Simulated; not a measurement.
**Li on the (0001) surface of wurtzite GaN (2x2 with 3 H on 4 top atoms; a constructed slab, bottom: 3 H on 4 bottom sites), one in a cell of 36 Å², started at the site 'bridge H-H (span 3.2 Å)'**

Host crystal: wurtzite GaN, with a band gap (PBE, scalar-relativistic without spin-orbit coupling).

Computed with PBE (plane waves to 420 eV, PAW).

Slab: 47 atoms, 13.8 Å thick at the start with caps and adatoms under the adsorbate (thin: gaps and levels are the slab's own); k 4x4x1, smearing 0.01 eV, dipole-corrected; 23 atoms held, the rest relaxed; no symmetry held; spin-polarised, ending with about 1.0 μB a cell; orders that need a larger cell were not tried, no spin-orbit, no U, no dispersion correction. At the end it is bonded to 3 Ga + 2 H. In PBE it is, or lies within 0.03 eV of, the lowest of the starts that converged.

```
Quantity                                                                                                                                                          Result
--------------------------------------------------------------------------------------  --------------------------------------------------------------------------------
adsorption energy against an atom of bcc Li                                                                                                                   -37 kJ/mol
gap of the slab on its k-mesh                                                                                                                                    0.51 eV
highest filled level below the top vacuum level                                                                                                                  3.55 eV
change of the step from the bottom to the top vacuum level, against the clean slab                                                                              -1.98 eV
energy released by relaxation                                                                                                                                    0.95 eV
height of the binding atom over the mean of the host atoms within 0.3 Å of the top one                                                                        0.565 bohr
magnetic moment of the cell                                                                                                                                      1.00 μB
nearest host atoms of the binding atom                                                                                             H at 1.82 Å, H at 1.82 Å, N at 2.59 Å
largest move of a host atom                                                                                                                                       0.37 Å
caution                                                                                 the clean host was not checked against rearrangement in a larger or rattled cell
note                                                                                                     in the relaxation the adsorbate left its starting site by 1.0 Å
```

A negative adsorption energy means that the adsorbate is more stable on the surface than in its reference.
